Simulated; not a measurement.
Take a 24-atom supercell of SnS$_{2}$ in the CdI2 type structure (space group P-3m1, No. 164; a = 3.626 Å, c = 5.573 Å; layered, stacked along the Cartesian z axis) at its relaxed geometry as the base.

The values are results of plane-wave PAW DFT at the PBEsol-D3(BJ) level (unnamed code 420 eV), no spin-orbit coupling, not measurements.

Base values:

```
Property               Result
--------------------  -------
Gap of the supercell  1.01 eV
```

The change: a neutral S on a Sn site (antisite), atoms relaxed at fixed cell, starting from a slightly rattled geometry.

Tabulated Pauling electronegativity and covalent radius: Sn 1.96, 1.39 Å; S 2.58, 1.05 Å.

Question: Predict the new gap of the supercell and largest displacement of a host atom from its site in the perfect cell.

Answer: The gap of the supercell stays practically the same, at 1.02 eV (both gaps are read on a 4 × 4 × 4 k-mesh, too coarse to resolve a change of 0.01 eV); the largest displacement of a host atom from its site in the perfect cell amounts to 0.13 Å.

In so small a cell the defect repeats every few ångströms: this is an ordered compound, not a dilute defect. Starting moments died away, wholly or in part, for S on a Sn site (antisite); another magnetic solution may exist. The defect cell is spin-polarised and ends with 0.0 μB.
